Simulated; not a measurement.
Unnamed-code run on SiS₂ (Ibam, 6 atoms in the cell): self-consistent single point.

Computed with PBE (plane waves, PAW; the unnamed code).

```xyz
6
Lattice="-2.9402 5.0224 2.8376 2.9402 -5.0224 2.8376 2.9402 5.0224 -2.8376" Properties=species:S:1:pos:R:3 pbc="T T T"
Si     0.0000     0.0000     4.2564
Si     0.0000     0.0000     1.4188
S      1.7557     3.8647     2.8376
S      1.1846     1.1577     0.0000
S      1.7557     6.1801     0.0000
S      1.1846    -1.1577     2.8376
```

Reference input (self-consistent single point, DFT, PBE, plane waves, default PAW files): basis.ecutwfc = 420 eV; kpoints.mp_grid.grid = 6 6 6; hamiltonian.xc = pbe; hamiltonian.pseudopotentials = {kind: paw} (the program's default PAW files); scf.occupations.method = fermi_dirac; scf.occupations.width = 0.02 eV. This run's input differs from it in these lines:

Unnamed-code input:
```diff
@@ -15,3 +15,3 @@
 kpoints:
-  mp_grid: { grid: [6, 6, 6] }
+  mp_grid: { grid: [5, 5, 5] }
 hamiltonian:
```

The program printed (abridged):

```
SCF iter   1: F=—  HF=-4883.855930 eV  |F-HF|=—  |Δ(HF+E_count)|=         —  Δρ=1.04e-3  dr2=9.70e-4  ethr=1.77e-3  ⟨swp⟩=8.1  Hψ=3794  notcnv=0
all-band conjugate gradients solve this SCF's bands
preconditioner: auto → Resta (q_TF=auto, 2.070 Å⁻¹)
SCF iter   2: F=—  HF=-4883.854601 eV  |F-HF|=—  |Δ(HF+E_count)|=   1.33e-3  Δρ=5.81e-4  dr2=2.71e-4  ethr=3.03e-6  ⟨swp⟩=2.2  Hψ=1307  notcnv=0  defer=44
SCF iter   3: F=—  HF=-4883.855269 eV  |F-HF|=—  |Δ(HF+E_count)|=   6.68e-4  Δρ=2.48e-4  dr2=4.94e-5  ethr=8.48e-7  ⟨swp⟩=2.4  Hψ=964  notcnv=0  defer=44
SCF iter   4: F=—  HF=-4883.855524 eV  |F-HF|=—  |Δ(HF+E_count)|=   2.55e-4  Δρ=4.00e-5  dr2=5.44e-6  ethr=1.54e-7  ⟨swp⟩=2.0  Hψ=980  notcnv=0  defer=44
SCF iter   5: F=—  HF=-4883.855528 eV  |F-HF|=—  |Δ(HF+E_count)|=   3.66e-6  Δρ=1.56e-5  dr2=1.04e-6  ethr=1.70e-8  ⟨swp⟩=2.1  Hψ=829  notcnv=0  defer=44
SCF iter   6: F=-4883.855528 eV  HF=-4883.855528 eV  |F-HF|=1.62e-8  |Δ(HF+E_count)|=   3.76e-7  Δρ=2.67e-6  dr2=2.17e-8  ethr=3.13e-10  ⟨swp⟩=8.4  Hψ=3034  notcnv=0
SCF 1 converged in 6 iterations: F = -4883.855528 eV  dr2 = 2.17e-8
Free energy (F): -4883.855528 eV
Internal energy: -4883.855528 eV  (E = F + TS)
E sigma→0 (E₀):  -4883.855528 eV
Fermi energy:    3.193629 eV
--- Forces (eV/Å), atoms counted from 1 ---
  atom   1  Si     0.00000000     0.00000000     0.00000000
  atom   2  Si     0.00000000     0.00000000     0.00000000
  atom   3  S      0.48435318     0.46929662     0.00000000
  atom   4  S     -0.48435318    -0.46929662     0.00000000
  atom   5  S      0.48435318    -0.46929662     0.00000000
  atom   6  S     -0.48435318     0.46929662     0.00000000
--- Stress (GPa, compression-positive) ---
       -1.678100       0.000000       0.000000
        0.000000      -1.511239       0.000000
        0.000000       0.000000      -3.166577
  P = ⅓ Tr σ = -2.1186 GPa (-21.186 kbar)
  The stress holds the Pulay correction. Without it, at fixed plane waves, as pw.x and ABINIT print it: P = -2.1261 GPa
```

The run converged in 6 iterations. Against the reference run the free energy hardly moves (within 1 meV/atom), the pressure stays at -2.12 GPa, the largest force stays at 0.674 eV/Å and the gap on the mesh goes from 2.801 to 2.768 eV.

The starting cell comes from a database of computed structures (which also holds hypothetical and non-ambient phases and stackings), without a prior relaxation at this level. Its lattice was rescaled by a random factor within 2.5 % of one. The unnamed code's pressure includes its estimate of the finite-basis (Pulay) stress.
